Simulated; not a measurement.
For PbI2 (R-3m, No. 166, 6 atoms in the primitive cell; a and c are those of the hexagonal cell with 18 atoms; start COD 9009143), LDA (plane waves, PAW) gives:

| Quantity | Value |
|---|---|
| lattice constant a | 4.465 Å |
| c axis length | 40.947 Å |
| bulk modulus B0 | 16.5 GPa |
| cohesive energy | 3.10 eV/atom |
| band gap | 1.93 eV |

### Question
What does r²SCAN (plane waves, PAW) give for the same quantities?

### Answer

- lattice constant a: 4.628 Å (grows by 3.7 %)
- lattice parameter c: 43.933 Å (rises by 7.3 %)
- bulk modulus: 7.83 GPa (decreases by 53 %)
- cohesive energy: 2.55 eV/atom (shrinks by 0.55 eV/atom)
- band gap: 2.77 eV (increases by 0.84 eV)

Changes are worked out from the printed values. PbI2 is layered, and neither level has a dispersion correction, which matters most for c and the bulk modulus.

Unless a cell is named, each level is at its own relaxed cell (LDA 39.27, r²SCAN 45.26 Å³/atom).

Levels without +SOC leave out spin–orbit coupling, which shifts energies and cells of such heavy elements.

Spin–orbit coupling is included only where a level's name says +SOC; with heavier elements it mostly lowers gaps and can invert bands. Density-functional gaps are differences of (generalised) Kohn–Sham levels.

Caveats: the bulk modulus is −V dP/dV from two relaxed cells at ±2 % in volume (LDA, r²SCAN); the relaxation could not lower the start's symmetry, so the cell can be a saddle point above a distorted one (LDA, r²SCAN). The program's density-functional and Hartree–Fock values are scalar-relativistic unless marked +SOC, with PAW data made under PBE.

The program is a quantum-chemistry and plane-wave code.
